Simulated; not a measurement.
(Hf,Ta)O(O,N) alloys, baddeleyite start, 48-atom cells

Cells and atoms relaxed. Order is of the metal sites only, not of the mixed O/N sites (0 random, negative unlike neighbours favoured); cells of high symmetry are ordered arrangements. Sheared cells and those that changed their type are left out. Enthalpies are against end members in the baddeleyite type. The baddeleyite type need not be the stable form of every end member, so that mixing against the stable forms can cost more.

Method: PBE (plane waves to 420 eV, PAW). Scalar-relativistic, without spin–orbit coupling; the runs are not spin-polarised; PBE gaps are too small against experiment.

```csv
site fractions,space group,order in the first shell,volume (Å³/atom),mixing enthalpy (meV a site of the first mixed sublattice),PBE gap (eV)
"Hf 0.125, Ta 0.875, O 0.125, N 0.875",P1,+0.02,11.00,89,?
"Hf 0.250, Ta 0.750, O 0.250, N 0.750",P1,-0.05,11.14,157,2.20
"Hf 0.500, Ta 0.500, O 0.500, N 0.500",P1,0.00,11.41,185,2.39
"Hf 0.875, Ta 0.125, O 0.875, N 0.125",P1,+0.02,11.73,85,3.22
```

Question: What belongs in the gaps?

Answer: 
- Hf 0.125, Ta 0.875, O 0.125, N 0.875, PBE gap (eV): 2.12
